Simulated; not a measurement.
Related cells compared by their work function (top / bottom face where they differ).

Cell A: a sheet of composition Zn2, 2 atoms, hexagonal cell of 4.37 Å (16.6 Å²), symmetry P6/mmm, 0.0 Å thick under 16 Å of vacuum, in-plane vectors relaxed; planes from bottom to top: Zn2, all atoms in one plane; a model cell; spin state with PBE: run without spin, k-point mesh 18×18×1.
```
Zn
1.0
    4.37354     0.00000     0.00000
   -2.18677     3.78760     0.00000
    0.00000     0.00000    16.00000
Zn
2
Direct
  0.33333   0.66667   0.50000
  0.66667   0.33333   0.50000
```

Cell B: a sheet of composition Zn3 laid out as a (0001) plane of Zn (hcp, P6₃/mmc), 3 atoms, hexagonal cell of 5.29 Å (24.2 Å²), symmetry P6/mmm, 0.0 Å thick under 16 Å of vacuum, in-plane vectors held at the crystal's; planes from bottom to top: Zn3, all atoms in one plane; Zn missing from the crystal's sites; a model cell; spin state with PBE: run without spin, k-point mesh 10×10×1.
```yaml
crystal:
  lattice:
    - [5.28860, 0.00000, 0.00000]
    - [-2.64430, 4.58006, 0.00000]
    - [0.00000, 0.00000, 16.00000]
  atoms:
    - { symbol: Zn, position: [0.50000, 0.00000, 0.50000] }
    - { symbol: Zn, position: [0.00000, 0.50000, 0.50000] }
    - { symbol: Zn, position: [0.50000, 0.50000, 0.50000] }
```

Cell C: a sheet of composition Zn, 1 atom, square cell of 2.50 Å (6.2 Å²), symmetry P4/mmm, 0.0 Å thick under 16 Å of vacuum, in-plane vectors relaxed; planes from bottom to top: Zn; a model cell; spin state with PBE: run without spin, k-point mesh 24×24×1.
```xyz
1
Lattice="2.4998 0.0000 0.0000 0.0000 2.4998 0.0000 0.0000 0.0000 16.0000" Properties=species:S:1:pos:R:3 pbc="T T T"
Zn     0.0000     0.0000     8.0000
```

Plane-wave PAW calculations with the program, its default PAW set, cutoff 420 eV, 500 eV for r2SCAN. The structures are at rest with PBE, within the held lattices; other levels are single points on them. Neutral cells; Fermi-Dirac smearing of at most 0.10 eV in the solids, energies taken to zero width. The lattices are those relaxed with PBE or held as stated, so at other levels the solids can be strained, which adds to the spread. A dispersion term ran beside these levels; it doesn't touch the electrons. Vacuum level less Fermi level; the slabs are metallic.

Q: Predict the work function (top / bottom face where they differ) (eV) of each cell with PBE.

A: 
| cell | PBE |
|---|---|
| A | 3.53 |
| B | 3.66 |
| C | 4.00 |

With PBE the top face's value is lowest for A and highest for C.

Q: Does the picture change with the functional?

A: 
```
cell  r2SCAN
----  ------
A       3.54
B       3.68
C       4.06
```

With r2SCAN the top face's value is lowest for A and highest for C.
